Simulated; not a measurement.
# AlAs under load (space group F-43m): band-edge transport data

Given:

```
AlAs
1.0
    0.00000     2.74013     2.74013
    2.74013     0.00000     2.74013
    2.74013     2.74013     0.00000
Al As
1 1
Direct
  0.00000   0.00000   0.00000
  0.75000   0.75000   0.75000
```

Computed with r2SCAN with spin-orbit coupling, rigid bands (plane waves, PAW). Condition of this run: hydrostatic pressure 10 GPa (the target of the relaxation). How the cell was made: cell and atoms relaxed with r2SCAN, then loaded as said.

- band gap = 1.54 eV
- electron conductivity mass (300 K, dilute) = 0.31 mₑ
- hole conductivity mass (300 K, dilute) = 0.57 mₑ
- effective density of states N_c (300 K) = 1.6e19 cm⁻³
- effective density of states N_v (300 K) = 2.4e19 cm⁻³
- density-of-states mass, electrons = 0.73 mₑ
- density-of-states mass, holes = 0.98 mₑ
- Seebeck coefficient, n-type 1e19 cm⁻³, 300 K = -254 μV/K
- best n-type power factor at 300 K for τ = 10 fs (best axis; densities from 1e16 to 1e21 cm⁻³ tried, whether or not they can be reached) = 7.7 μW/(cm·K²) at 3e19 cm⁻³
- Seebeck coefficient, p-type 1e19 cm⁻³, 300 K = 304 μV/K

Rigid bands; masses and Seebeck coefficients take one relaxation time τ for all states and one kind of carrier; polarons and phonon drag are left out.
